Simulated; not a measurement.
Consider a 16-atom cell of (Al,Ga)N started in the zinc blende structure, site fractions Al 0.500, Ga 0.500, short-range order -0.17 in the first shell of the mixed sites (0 is random, a negative value favours unlike neighbours), space group Ima2 at the end, an ordered arrangement that its symmetry holds. Its start:

```yaml
crystal:
  lattice:
    - [-0.00013, 4.47444, 4.47458]
    - [4.47444, -0.00013, 4.47458]
    - [4.47431, 4.47431, 0.00000]
  atoms:
    - { symbol: Al, position: [0.99973, 0.99973, 0.00027] }
    - { symbol: Ga, position: [0.00043, 0.00043, 0.49957] }
    - { symbol: Al, position: [0.99995, 0.49995, 0.00071] }
    - { symbol: Ga, position: [0.99998, 0.49998, 0.49920] }
    - { symbol: Ga, position: [0.49998, 0.99998, 0.00084] }
    - { symbol: Al, position: [0.49995, 0.99995, 0.49939] }
    - { symbol: Al, position: [0.49973, 0.49973, 0.00027] }
    - { symbol: Ga, position: [0.50043, 0.50043, 0.49957] }
    - { symbol: N, position: [0.11960, 0.13028, 0.11977] }
    - { symbol: N, position: [0.13028, 0.11960, 0.63036] }
    - { symbol: N, position: [0.12766, 0.62766, 0.11705] }
    - { symbol: N, position: [0.12238, 0.62238, 0.63306] }
    - { symbol: N, position: [0.62766, 0.12766, 0.12763] }
    - { symbol: N, position: [0.62238, 0.12238, 0.62219] }
    - { symbol: N, position: [0.63028, 0.61960, 0.11977] }
    - { symbol: N, position: [0.61960, 0.63028, 0.63036] }
```

The mixing enthalpy is taken against the end members in the zinc blende type (which need not be the stable form of AlN and GaN), relaxed in the same cell and mesh.

All values below come from PBE (plane waves to 420 eV, PAW). No spin–orbit coupling; PBE gaps are too small against experiment. Its k-point mesh 4×4×4, Fermi–Dirac width 0.01 eV.

```
end member  weight  volume per atom (Å³)  PBE gap (eV)
----------  ------  --------------------  ------------
AlN          0.500                 10.67          3.31
GaN          0.500                 11.77          1.54
```

Predict the alloy's volume, bond lengths, mixing enthalpy and gap.


- volume per atom = 11.20 Å³
- Al–N bonds = 1.912 Å on average, from 1.896 to 1.923 (16)
- Ga–N bonds = 1.964 Å on average, from 1.954 to 1.982 (16)
- mixing enthalpy per site of the mixed sublattice = 8 meV
- departure of the mean lattice parameter from Vegard's line = under 0.15 %, inside the noise of the relaxations
- PBE gap over the mesh and listed points off it = 2.60 eV
